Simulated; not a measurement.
PBE against PBEsol: hypothetical Pm-3n GaAs, pressure 5 GPa

Take GaAs (space group Pm-3n, No. 223; a = 7.087 Å; a hypothetical phase, not in the database extracts checked) as the base.

(Cell as relaxed with PBE.)

Levels (PAW): PBE (420 eV, without spin-orbit coupling); PBEsol (420 eV, without spin-orbit coupling).

Each level relaxes its own structure.

| base | PBE | PBEsol |
|---|---|---|
| volume per atom | 29.66 Å³ | 28.37 Å³ |
| lattice parameter a | 7.087 Å | 6.982 Å |
| band gap | zero | 0.28 eV |

The change: a hydrostatic pressure of 5 GPa.

```tsv
quantity	PBE	PBEsol
hole mass (degenerate bands, along [100])	0.036, 1.6, 1.6 mₑ (at Γ)	___
lattice parameter a	6.880 Å	___
band gap	0.66 eV	___
```

Question: Predict the PBEsol column.

Answer: 
- hole mass (degenerate bands, along [100]), PBEsol: 0.044, 1.6, 1.6 mₑ (at Γ)
- lattice parameter a, PBEsol: 6.799 Å
- band gap, PBEsol: 0.60 eV

PBE's lattice parameter a lies 0.081 Å above PBEsol's (1.2 %); PBE's band gap lies 0.06 eV above PBEsol's. Neither level is exact; PBEsol is the comparison here, not a measurement.

Load acts through the strain it causes; cell and atoms are relaxed under it. Effective masses come from finite differences of ±0.01 Å⁻¹. No phonon test of stability was made. No other phases were tried under pressure. All final runs are without spin polarisation. Gaps under 0.05 eV, about the width of the smearing, are given as zero. A zero or small gap of GaAs can be the functional's error rather than a property of the material.
